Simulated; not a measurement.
Bond-angle distributions (per cent of the angles at each element, bins of 10°) of a relaxed model of amorphous Ge₂₀S₄₀Ag₄ at 3.18 g/cm³. The numbers are results of PBE-D3(BJ), scalar-relativistic without spin-orbit coupling (plane waves to 420 eV, PAW), not measurements.

Preparation: random packing, a CHGNet melt and quench, and a DFT relaxation. The hot cell was widened where its pressure ran too high, then brought back towards the set density. It is the lowest in DFT energy of 3 quenches. It is a model cell: composition and starting density were chosen by hand, and all elements were melted together. The geometry includes D3(BJ) dispersion. Its density started from a set value of 3.04 and ended at 3.18 g/cm³. Cooling (nominally 96 K/ps over its main leg) ran many orders faster than in experiment, which tends to leave more defects and strain. Values belong to this one cell of 64 atoms and scatter from quench to quench. Only 4 of the atoms are Ag, so a single angle makes up about 3% of the Ag column, and its separate peaks are mostly counting noise. Volume and shape were free in the relaxation.

Cut-offs for bonds: Ge-Ge 2.85 Å, Ge-S 2.76 Å, Ge-Ag 3.18 Å, S-S 2.39 Å, S-Ag 3.00 Å, Ag-Ag 3.48 Å.

```tsv
angle (°)	at Ge	at S	at Ag
50-60	0	0	9
60-70	0	1	3
70-80	2	3	16
80-90	9	20	12
90-100	21	28	9
100-110	29	31	12
110-120	31	12	6
120-130	7	3	3
130-140	0	0	12
140-150	0	0	9
150-160	0	0	3
160-170	0	3	0
170-180	1	0	3
```

They go with these counts of neighbours within the cut-offs, cation contacts included: Ge mean 3.8, most often 4; S mean 2.4, most often 2; Ag mean 4.5, with 4 and 5 equally often.
